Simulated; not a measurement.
Data:

```yaml
crystal:
  lattice:
    - [1.56028, 0.90083, 5.84071]
    - [-1.56028, 0.90083, 5.84071]
    - [0.00000, -1.80166, 5.84071]
  atoms:
    - { symbol: W, position: [0.00064, 0.00064, 0.00064] }
    - { symbol: S, position: [0.42356, 0.42356, 0.42356] }
    - { symbol: S, position: [0.24451, 0.24451, 0.24451] }
```

Computed with PBEsol+D3BJ, rigid bands (plane waves, PAW, scalar-relativistic). Geometry: cell and atoms relaxed with PBEsol+d3bj.

**Question.** Predict the electron conductivity mass (n e² τ/σ) at 300 K, by direction if it differs.

**Answer.** 0.56 (x), 0.56 (y), 0.39 (z) mₑ.

**Question.** And the band gap?

**Answer.** 0.67 eV at this level; semilocal functionals usually fall short of the measured gap.

Rigid bands, one relaxation time for all states, no polarons. Spin-orbit coupling is left out; where it splits the top of the valence band it changes the hole mass and lowers the gap. Geometry: cell and atoms relaxed with PBEsol+D3(BJ).

WS2 (R3m) is not the form stable at room temperature and pressure; it is a metastable, high-pressure, high- or low-temperature or hypothetical form. PBEsol with a dispersion correction tends to overbind, so the cell can be several per cent short, in bad cases over ten, which usually narrows a gap: WS2 (R3m).
